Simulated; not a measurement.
**PbS: isotropic strain +1.77 %**

Start from PbS in the rock salt structure (space group Fm-3m, No. 225; a = 5.975 Å).

Perturbation: the cell is scaled by 1.0177 in all directions; the atoms relax in the strained cell.

All numbers come from r2SCAN (PAW; 500 eV plane waves; no spin-orbit coupling), earlier PAW set. Γ-centred 10×10×10 mesh, Fermi–Dirac width 0.05 eV.

| quantity | base | changed | shift |
|---|---|---|---|
| volume per atom | 26.66 Å³ | 28.10 Å³ | +1.44 Å³ |
| shortest interatomic distance | 2.987 Å | 3.040 Å | +0.053 Å |
| energy relative to the base (free energy F) | 0 meV/atom | +13 meV/atom | +13 meV/atom |
| band gap | 0.70 eV | 0.88 eV | +0.18 eV |
| gap character | direct at L | direct at L | – |
| mean gap deformation potential ΔEg/Δln V | – | +3.3 eV | – |
| width of the top valence band | 3.45 eV | 3.05 eV | -0.40 eV |
| electron mass | 0.19 mₑ along k, 0.17 mₑ across (at L) | 0.22 mₑ along k, 0.17 mₑ across (at L) | – |
| hole mass | 0.23 mₑ along k, 0.13 mₑ across (at L) | 0.30 mₑ along k, 0.15 mₑ across (at L) | – |
| valley order (the lowest conduction-band minima on the path, energy above the VBM, named in the base's zone) | L along ⟨111⟩ 0.70 eV; a point along ⟨110⟩, about 0.6 Å⁻¹ from Γ 1.59 eV | L along ⟨111⟩ 0.88 eV; a point along ⟨110⟩, about 0.6 Å⁻¹ from Γ 1.72 eV | – |

Final structure:

```
CELL_PARAMETERS angstrom
      0.00000     3.04037     3.04037
      3.04037     0.00000     3.04037
      3.04037     3.04037     0.00000
ATOMIC_POSITIONS crystal
  S  0.00000 0.00000 0.00000
  Pb 0.50000 0.50000 0.50000
```

With Pb present, leaving out spin-orbit coupling can change the band edges. Masses are band curvatures over ±0.01 Å⁻¹ around the edge. Along k means along the line from Γ to the band edge. Whether these cells are dynamically stable was not tested.
